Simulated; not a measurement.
Start from ZrS$_{2}$ in the CdI2 type structure (space group P-3m1, No. 164; layered, stacked along the Cartesian z axis).

```
ZrS2
1.0
    3.63482     0.00000     0.00000
   -1.81741     3.14785     0.00000
    0.00000     0.00000     5.71960
Zr S
1 2
Direct
  0.00000   0.00000   0.00000
  0.33333   0.66667   0.25534
  0.66667   0.33333   0.74466
```

Cartesian axes are those of the cell as printed.

Method: plane-wave PAW DFT at the PBE-D3(BJ) level (unnamed code 420 eV), no spin-orbit coupling.

Modification: every lattice vector is stretched by 2.00 %, atoms relaxed at fixed cell.

Q: Predict the stress tensor and what it implies for the stiffness.

A: Stress of the strained cell less that of the base (GPa, compression positive):
```
  -3.07    0.00    0.00
   0.00   -3.07    0.00
   0.00    0.00   -0.92
```

Then B = −ΔP/(ΔV/V₀) with ΔV/V₀ = 0.0612 gives secant stiffness values (nonlinear terms included at this strain): B (at held cell shape, above the free-shape value) ≈ 38 GPa.

As a check, the harmonic strain energy −½ V₀ Δσ:ε is 9.6 meV/atom; the computed energy rise is 10 meV/atom.

Stability against distortions was not tested.
